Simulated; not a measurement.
Base system: TiC in the rock salt structure (space group Fm-3m, No. 225; a = 4.333 Å; relaxed with 0.1 eV smearing). Axes: x, y, z lie along the cube axes.

Method: PBE, PAW, 420 eV (spin-orbit coupling left out).

Before the change:

| Item | Result |
|---|---|
| Pressure | 0.0 GPa |

Perturbation: biaxial strain −0.83 %, plane normal [111], relaxed out of plane (Cartesian); in-plane vectors clamped, the third vector and the atoms free.

What happens to the pressure, energy relative to the base and out-of-plane strain?

The pressure (mean of the normal stresses, compression positive) goes from zero to 3.0 GPa; the energy grows by 2.4 meV/atom; the out-of-plane strain is +0.48 %.

No phonon test of stability was made. The final runs are not spin-polarised.
